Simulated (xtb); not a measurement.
xtb 6.7.1, GFN2-xTB: CSc1ccc2c(c1)oc1cc(-c3ccc4c(c3)oc3cc(-c5ccc6c(c5)oc5cc(-c7ccc8c(c7)oc7cc([Si](C)(C)C)ccc78)ccc56)ccc34)ccc12, 94 atoms. The geometry is a generated start, not checked to be a minimum at this level.

* **run flags**: --grad
* **method**: GFN2-xTB
* **--acc**: 1 (default)
* **--etemp (K)**: 300 (default)
* **basis functions**: 280
* **valence electrons**: 278

One run each on 1 thread. Values of broydamp tried: 0.02, 0.05, 0.1, 0.2, 0.4 (default), 0.6, 0.8, 1.

### Question
Which value of broydamp needs the fewest SCC iterations, and what happens away from it?

### Answer
Fewest SCC iterations, within one of each other: 0.2 with 14, 0.4 (default) with 13, 0.6 with 14, 0.8 with 14. The count rises to 21 at 0.02. All converge to one solution.

```csv
broydamp,SCC iterations,end
0.02,21,same solution
0.05,19,same solution
0.1,17,same solution
0.2,14,same solution
0.4 (default),13,same solution
0.6,14,same solution
0.8,14,same solution
1,15,same solution
```
